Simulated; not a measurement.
We consider chalcopyrite LiInTe2, described by r²SCAN+rVV10 (PAW).

Numerical settings: plane-wave cutoff 560 eV, 8×8×8 k mesh, Fermi–Dirac smearing 0.01 eV, scalar-relativistic PAW data made under PBE.

The volume scan:

```
V (Å³/atom)  E − E_lowest (meV/atom)  P (GPa)
-----------  -----------------------  -------
31.358                          4.83    1.237
32.012                          1.15    0.581
32.665                          0.00   -0.003
33.318                          1.11   -0.533
33.972                          4.23   -0.996
```

### Question
Estimate the bulk modulus and its pressure derivative from these points.

### Answer
V0 = 32.659 Å³/atom, B0 = 27.7 GPa, B′ = 4.7 (fit to the energies at full precision).

Shape and atoms are relaxed at each volume.

Note: the bulk modulus comes from volumes at which shape and atoms were relaxed.

Spin–orbit coupling is not included.

Static lattice: no zero-point or thermal effects.

The program is an electronic-structure code.
